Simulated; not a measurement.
MgSe (P6₃mc, No. 186, 4 atoms in the cell; start mp-1018040; a measured phase of this formula has another space group) was calculated with PBEsol (plane waves, PAW).

Run with plane-wave cutoff 520 eV, 12×12×6 k mesh (along the axes of the cell as run), Fermi–Dirac smearing 0.01 eV, scalar-relativistic PAW data made under PBE.

Cell (relaxed at this level):

```cif
data_Mg2Se2
_chemical_formula_sum 'Mg2 Se2'
_space_group_name_H-M_alt 'P 1'
_space_group_IT_number 1
_cell_length_a 4.21943
_cell_length_b 4.21943
_cell_length_c 6.78487
_cell_angle_alpha 90.000
_cell_angle_beta 90.000
_cell_angle_gamma 120.000
loop_
_space_group_symop_operation_xyz
  'x, y, z'
loop_
_atom_site_label
_atom_site_type_symbol
_atom_site_fract_x
_atom_site_fract_y
_atom_site_fract_z
_atom_site_occupancy
Mg1 Mg 0.66667 0.33333 0.49766 1
Mg2 Mg 0.33333 0.66667 0.99766 1
Se1 Se 0.66667 0.33333 0.87734 1
Se2 Se 0.33333 0.66667 0.37734 1
```

Problem. What does this level give for the band gap?

Solution. 
band gap: 2.52 eV (direct)

Spin–orbit coupling is not included.

It cost roughly 26 core-seconds of CPU time.

A start named mp-… is a Materials Project structure, which need not be a measured phase.
